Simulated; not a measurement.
# A computed series for InCuS2: response to strain

Base system: InCuS₂ in the chalcopyrite structure (space group I-42d, No. 122; a = 5.577 Å, c = 11.234 Å). Axes: x, y, z lie along a, b, c of the conventional cell.

Strains are applied to the cell and any free atomic positions relax; under biaxial strain the out-of-plane vector relaxes too.

Calculations: PBE (PAW; 420 eV plane waves; spin-orbit coupling left out).

Notes on the quantities. pressure: mean of the normal stresses, compression positive; energy relative to the base: free energy F.

| change | volume per atom | pressure | energy relative to the base | band gap |
|---|---|---|---|---|
| base | 21.84 Å³ | 0.0 GPa | 0 meV/atom | zero |
| biaxial strain −2.11 %, plane normal [001], relaxed out of plane | [?] | 1.0 GPa | +4.3 meV/atom | zero |
| biaxial strain −0.25 %, plane normal [001], relaxed out of plane | 21.80 Å³ | 0.1 GPa | +0.1 meV/atom | zero |
| biaxial strain +0.72 %, plane normal [001], relaxed out of plane | 21.95 Å³ | -0.3 GPa | +0.5 meV/atom | zero |
| biaxial strain +4.73 %, plane normal [001], relaxed out of plane | 22.48 Å³ | -1.9 GPa | [?] | zero |
| isotropic strain −5.41 % | 18.48 Å³ | 16.2 GPa | +144 meV/atom | 0.42 eV |
| isotropic strain +0.93 % | 22.45 Å³ | [?] | +3.3 meV/atom | zero |
| isotropic strain +2.40 % | 23.45 Å³ | -3.9 GPa | +21 meV/atom | zero |
| uniaxial strain ε_xx = −0.43 % | 21.75 Å³ | 0.3 GPa | +0.1 meV/atom | zero |
| tensor shear ε_xz = −1.85 % | 21.83 Å³ | 0.0 GPa | +3.5 meV/atom | zero |

Q: What belongs in the blanks?

A: 
- biaxial strain −2.11 %, plane normal [001], relaxed out of plane, volume per atom: 21.49 Å³
- biaxial strain +4.73 %, plane normal [001], relaxed out of plane, energy relative to the base: +19 meV/atom
- isotropic strain +0.93 %, pressure: -1.7 GPa

A case with no gap was solved on a k-mesh chosen for an insulator, which is coarse for it. No phonon test of stability was made. All final runs are without spin polarisation. Gaps under 0.05 eV, about the width of the smearing, are given as zero. A zero or small gap of InCuS2 can be the functional's error rather than a property of the material.
